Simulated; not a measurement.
## A computed series for MnSi: response to strain

Take MnSi (space group P2_13, No. 198; a = 4.518 Å; ferromagnetic) as the base. Axes: x, y, z lie along the cube axes.

Strains are applied to the cell and any free atomic positions relax; under biaxial strain the out-of-plane vector relaxes too.

Method: plane-wave PAW DFT at the PBE level (unnamed code 420 eV), no spin-orbit coupling.

Notes on the quantities. pressure: mean of the normal stresses, compression positive; energy relative to the base: free energy F.

```json
[
 {"variant": "base", "pressure": "0.0 GPa", "volume per atom": "11.53 Å³", "energy relative to the base": "0 meV/atom"},
 {"variant": "biaxial strain +1.90 %, plane normal [001], relaxed out of plane", "pressure": "?", "volume per atom": "11.84 Å³", "energy relative to the base": "?"},
 {"variant": "isotropic strain −0.35 %", "pressure": "2.2 GPa", "volume per atom": "11.40 Å³", "energy relative to the base": "?"},
 {"variant": "uniaxial strain ε_xx = +1.10 %", "pressure": "-2.2 GPa", "volume per atom": "11.65 Å³", "energy relative to the base": "+1.7 meV/atom"},
 {"variant": "uniaxial strain ε_zz = +0.24 %", "pressure": "-0.5 GPa", "volume per atom": "11.55 Å³", "energy relative to the base": "+0.1 meV/atom"}
]
```

Q: Complete the table.

A: 
- biaxial strain +1.90 %, plane normal [001], relaxed out of plane, pressure: -5.1 GPa
- biaxial strain +1.90 %, plane normal [001], relaxed out of plane, energy relative to the base: +11 meV/atom
- isotropic strain −0.35 %, energy relative to the base: +0.8 meV/atom

Other magnetic orders, which the real material may have, were not ruled out. Without a gap, meshes like the base's 10×10×10 leave anisotropic stresses uncertain by several tenths of a GPa, and small strain energies with them. Stability against distortions was not tested.
